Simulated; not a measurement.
Input and output of a self-consistent single point for N2 (P4_2/mnm, 4 atoms in the cell) (unnamed code).

Level of theory: LDA (PW92), PAW files made with PBE (plane waves; the unnamed code).

```xyz
4
Lattice="4.1474 0.0000 0.0000 0.0000 4.1474 0.0000 0.0000 0.0000 5.4288" Properties=species:S:1:pos:R:3 pbc="T T T"
N      3.7504     3.7504     0.0000
N      0.3970     0.3970     0.0000
N      2.4707     1.6767     2.7144
N      1.6767     2.4707     2.7144
```

Reference input (self-consistent single point, DFT, PBEsol, plane waves, PAW files made with PBE): kpoints.mp_grid.grid = 6 6 4; hamiltonian.xc = pbesol; hamiltonian.pseudopotentials = {kind: paw} (the program's default PAW files); scf.occupations.method = fixed. This run's input differs from it in these lines:

Unnamed-code input:
```diff
@@ -13,3 +13,3 @@
 hamiltonian:
-  xc: pbesol
+  xc: lda
   pseudopotentials: { kind: paw }
```

Output, abridged:

```
SCF iter   1: F=—  HF=-1495.814342 eV  |F-HF|=—  |Δ(HF+E_count)|=         —  Δρ=8.57e-2  dr2=3.31e0  ethr=3.10e-3  ⟨swp⟩=3.4  Hψ=1967  notcnv=0  defer=39
all-band conjugate gradients solve this SCF's bands
preconditioner: auto → none
SCF iter   2: F=—  HF=-1494.493730 eV  |F-HF|=—  |Δ(HF+E_count)|=    1.32e0  Δρ=3.31e-2  dr2=2.74e-1  ethr=3.10e-3  ⟨swp⟩=2.1  Hψ=1086  notcnv=0  defer=39
SCF iter   3: F=—  HF=-1494.399635 eV  |F-HF|=—  |Δ(HF+E_count)|=   9.41e-2  Δρ=8.50e-3  dr2=1.69e-2  ethr=1.37e-3  ⟨swp⟩=2.0  Hψ=516  notcnv=0
SCF iter   4: F=—  HF=-1494.395199 eV  |F-HF|=—  |Δ(HF+E_count)|=   4.44e-3  Δρ=4.63e-4  dr2=7.46e-5  ethr=8.46e-5  ⟨swp⟩=2.0  Hψ=812  notcnv=0  defer=60
SCF iter   5: F=—  HF=-1494.395190 eV  |F-HF|=—  |Δ(HF+E_count)|=   8.79e-6  Δρ=9.75e-5  dr2=1.80e-6  ethr=3.73e-7  ⟨swp⟩=2.1  Hψ=847  notcnv=0
SCF iter   6: F=-1494.395193 eV  HF=-1494.395193 eV  |F-HF|=3.84e-8  |Δ(HF+E_count)|=   2.90e-6  Δρ=1.12e-5  dr2=6.36e-8  ethr=5.00e-10  ⟨swp⟩=7.0  Hψ=2337  notcnv=0
SCF 1 converged in 6 iterations: F = -1494.395193 eV  dr2 = 6.36e-8
Free energy (F): -1494.395193 eV
Internal energy: -1494.395193 eV  (E = F + TS)
E sigma→0 (E₀):  -1494.395193 eV
Fermi energy:    -5.895526 eV
--- Forces (eV/Å), atoms counted from 1 ---
  atom   1  N      2.76817409     2.76817409     0.00000000
  atom   2  N     -2.76817409    -2.76817409     0.00000000
  atom   3  N     -2.76817409     2.76817409     0.00000000
  atom   4  N      2.76817409    -2.76817409     0.00000000
--- Stress (GPa, compression-positive) ---
       -8.139462       0.000000       0.000000
        0.000000      -8.139462       0.000000
        0.000000       0.000000      -0.569253
  P = ⅓ Tr σ = -5.6161 GPa (-56.161 kbar)
  The stress holds the Pulay correction. Without it, at fixed plane waves, as pw.x and ABINIT print it: P = -5.9114 GPa
```

The run converged in 6 iterations. Against the reference run the pressure goes from -3.73 to -5.62 GPa, the largest force goes from 3.095 to 3.915 eV/Å and the gap on the mesh goes from 6.783 to 6.653 eV.

The starting cell comes from a database of computed structures (which also holds hypothetical and non-ambient phases and stackings), without a prior relaxation at this level. Its lattice was rescaled by a random factor within 2.5 % of one. Forces in this geometry exceed 1 eV/Å and pull the two atoms of each N2 molecule together: the bonds are stretched. Most of the pressure of about -6 GPa comes from these bonds, so it does not tell how far the cell is from its equilibrium volume. The unnamed code's pressure includes its estimate of the finite-basis (Pulay) stress.
